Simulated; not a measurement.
A geometry from early in the relaxation of a constructed model of the (110) surface of bcc Ta, a pseudomorphic layer of Ir in the host's stacking (bottom of the slab: a bare face, its two planes held).

```yaml
crystal:
  lattice:
    - [2.87436, 0.00000, 0.00000]
    - [-0.95812, 2.70998, 0.00000]
    - [0.00000, 0.00000, 31.00000]
  atoms:
    - { symbol: Ta, position: [0.50000, 0.50000, 0.26604] }
    - { symbol: Ta, position: [0.00000, 0.00000, 0.34174] }
    - { symbol: Ta, position: [0.50000, 0.50000, 0.41720] }
    - { symbol: Ta, position: [0.00000, 0.00000, 0.49347] }
    - { symbol: Ta, position: [0.50000, 0.50000, 0.56984] }
    - { symbol: Ta, position: [0.00000, 0.00000, 0.64965] }
    - { symbol: Ir, position: [0.50000, 0.50000, 0.72767] }
```

Model: 7-atom slab, 14.5 Å thick at the start, 14x14x1 mesh, Fermi-Dirac 0.1 eV, dipole correction, one frame; start symmetry kept, larger cells not searched; no spin, no spin-orbit, no U.

Problem. Which of the free atoms feel forces over three tenths of the largest in PBE, and what are they? Held atoms (counted from 1): 1, 2.

Solution. 

```
atom  Fx (eV/Å)    Fy     Fz
----  ---------  ----  -----
Ir7        0.00  0.00  -2.39
Ta6        0.00  0.00   1.67
```
